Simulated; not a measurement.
Step 5 of a relaxation of a melt-quenched model of amorphous carbon (C$_{64}$). It is a model cell: composition and starting density were chosen by hand, and all elements were melted together.

```
C
1.0
    8.33367     0.05519    -0.17066
    0.05519     8.67471     0.17991
   -0.17066     0.17991     8.80534
C
64
Direct
  0.64388   0.30619   0.93902
  0.12714   0.35958   0.87411
  0.71665   0.67443   0.73954
  0.17623   0.81406   0.69997
  0.60926   0.25701   0.78950
  0.78364   0.74110   0.27225
  0.85762   0.41704   0.21006
  0.22158   0.53989   0.62788
  0.78536   0.00653   0.68430
  0.23928   0.44050   0.50691
  0.92079   0.67880   0.35511
  0.54357   0.11176   0.51701
  0.48349   0.86000   0.07959
  0.21197   0.21478   0.37107
  0.72279   0.45034   0.94977
  0.15523   0.19734   0.81915
  0.29485   0.27999   0.49900
  0.64901   0.99243   0.58871
  0.23322   0.87962   0.97859
  0.00489   0.36032   0.16403
  0.58461   0.17742   0.03287
  0.41962   0.12538   0.99329
  0.80071   0.38387   0.38037
  0.83821   0.47370   0.52345
  0.43457   0.75891   0.81513
  0.57383   0.73598   0.78291
  0.80006   0.74786   0.60360
  0.80412   0.42557   0.67648
  0.45237   0.21951   0.74323
  0.08408   0.41237   0.01943
  0.71300   0.66421   0.14267
  0.76445   0.26933   0.71183
  0.89759   0.88276   0.66868
  0.60308   0.13750   0.36415
  0.86917   0.63137   0.50248
  0.15852   0.48003   0.36090
  0.69956   0.07735   0.12398
  0.08998   0.64019   0.30895
  0.42519   0.20406   0.58220
  0.19980   0.05640   0.36342
  0.57578   0.74659   0.09171
  0.12695   0.34253   0.28978
  0.75993   0.51367   0.09739
  0.97750   0.94668   0.09654
  0.05214   0.93257   0.70119
  0.33595   0.18217   0.85174
  0.19845   0.61507   0.88669
  0.65345   0.01714   0.27364
  0.16073   0.76055   0.42378
  0.37320   0.97203   0.02813
  0.18201   0.91483   0.38674
  0.18722   0.70608   0.58398
  0.19474   0.49635   0.78699
  0.69015   0.85990   0.50244
  0.13481   0.57260   0.02878
  0.10890   0.68244   0.13774
  0.86629   0.14053   0.72410
  0.69345   0.27049   0.37697
  0.75944   0.52609   0.79630
  0.69513   0.86671   0.34587
  0.10160   0.84483   0.07547
  0.04192   0.10182   0.75082
  0.85321   0.02970   0.09272
  0.26813   0.76954   0.85335
```

The numbers are results of PBE, scalar-relativistic without spin-orbit coupling (plane waves to 420 eV, PAW), not measurements. Sampling: one k-point at (1/4, 1/4, 1/4); Fermi-Dirac width 0.05 eV; no spin polarisation.

List the forces that the calculation returns.


```tsv
atom	Fx	Fy	Fz
C1	0.00	-0.07	0.01
C2	-0.01	-0.07	-0.02
C3	0.04	-0.03	0.03
C4	0.02	-0.01	0.01
C5	0.05	0.00	0.03
C6	0.01	0.02	-0.04
C7	0.01	0.02	0.02
C8	0.01	-0.02	-0.02
C9	0.05	0.01	0.05
C10	-0.01	0.02	0.02
C11	-0.08	0.01	0.03
C12	0.01	0.06	0.03
C13	-0.06	0.14	0.20
C14	0.01	-0.01	-0.02
C15	0.00	0.03	0.06
C16	0.01	0.09	0.04
C17	0.06	0.03	0.03
C18	0.02	-0.04	-0.04
C19	0.00	0.01	0.03
C20	0.03	0.01	-0.02
C21	0.04	0.00	0.02
C22	0.03	0.03	-0.01
C23	0.03	-0.03	-0.06
C24	0.01	0.05	0.02
C25	0.02	-0.06	0.11
C26	-0.06	0.08	-0.10
C27	-0.03	0.00	-0.06
C28	-0.01	0.00	0.02
C29	-0.04	0.02	-0.01
C30	-0.01	-0.02	0.00
C31	0.08	0.07	0.08
C32	-0.09	0.03	-0.03
C33	-0.07	-0.01	0.00
C34	0.06	0.03	-0.07
C35	0.01	-0.01	-0.03
C36	-0.02	-0.04	-0.03
C37	-0.09	0.04	0.01
C38	0.06	0.06	-0.03
C39	-0.02	-0.03	-0.05
C40	-0.03	0.01	0.14
C41	-0.07	-0.13	-0.16
C42	-0.03	0.06	-0.02
C43	-0.02	-0.05	-0.04
C44	-0.06	0.22	0.29
C45	0.03	0.00	-0.01
C46	0.00	-0.01	0.00
C47	0.02	-0.06	-0.01
C48	0.00	-0.07	-0.03
C49	-0.02	-0.06	0.01
C50	0.03	-0.07	-0.08
C51	0.03	-0.01	-0.13
C52	0.00	-0.01	0.02
C53	0.00	0.04	0.00
C54	0.03	0.05	0.06
C55	0.00	0.00	-0.01
C56	0.00	-0.07	0.04
C57	-0.01	-0.05	-0.02
C58	-0.08	-0.01	0.14
C59	0.00	0.00	-0.06
C60	0.00	0.02	0.04
C61	0.07	-0.09	-0.13
C62	0.00	-0.07	-0.01
C63	0.05	-0.09	-0.20
C64	-0.04	0.03	-0.06
```
(forces in eV/Å)
